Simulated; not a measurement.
A computed series for Co: magnetic orders

The reference is Co in the hcp (Mg type) structure (space group P6_3/mmc, No. 194; ferromagnetic).

```
CELL_PARAMETERS angstrom
      2.45727     0.00000     0.00000
     -1.22864     2.12806     0.00000
      0.00000     0.00000     3.96861
ATOMIC_POSITIONS crystal
  Co 0.66667 0.33333 0.25000
  Co 0.33333 0.66667 0.75000
```

Each order is relaxed in cell and atoms; arrows give the starting signs on the magnetic atoms.

Level of theory: Kohn–Sham DFT with the PBEsol functional, run with PAW and 420 eV plane waves, no SOC.

Notes on the quantities. energy relative to the base: σ→0; to 0.01 eV only: unlike meshes or grids.

| variant | lattice parameter a | magnetic state | largest site moment | energy relative to the base |
|---|---|---|---|---|
| base | 2.457 Å | ferromagnetic | 1.6 μB | 0.00 eV/atom |
| ↑↓↓↑ start, q = (0, 1/2, 0), 4 atoms | 2.420 Å | non-magnetic | 0.0 μB | +0.17 eV/atom |
| ↑↓ start, q = (0, 0, 0), 2 atoms | 2.457 Å | ferromagnetic | 1.6 μB | 0.00 eV/atom |
| non-magnetic | 2.420 Å | – | – | +0.17 eV/atom |
| ↑↓↑↓ start, q = (0, 1/2, 1/2), 4 atoms | – | non-magnetic | 0.0 μB | +0.17 eV/atom |

Other magnetic orders, which the real material may have, were not ruled out. The k-mesh was thinned below the usual density for a cell of low symmetry. Stability against distortions to lower symmetry was not tested. Seeded moments were not kept for ↑↓↓↑ start, q = (0, 1/2, 0), 4 atoms, ↑↓ start, q = (0, 0, 0), 2 atoms and ↑↓↑↓ start, q = (0, 1/2, 1/2), 4 atoms. The base started in P-3m1 and relaxed to P6_3/mmc at this level. Spin-polarised in the final run: base and ↑↓ start, q = (0, 0, 0), 2 atoms; the other runs are not.
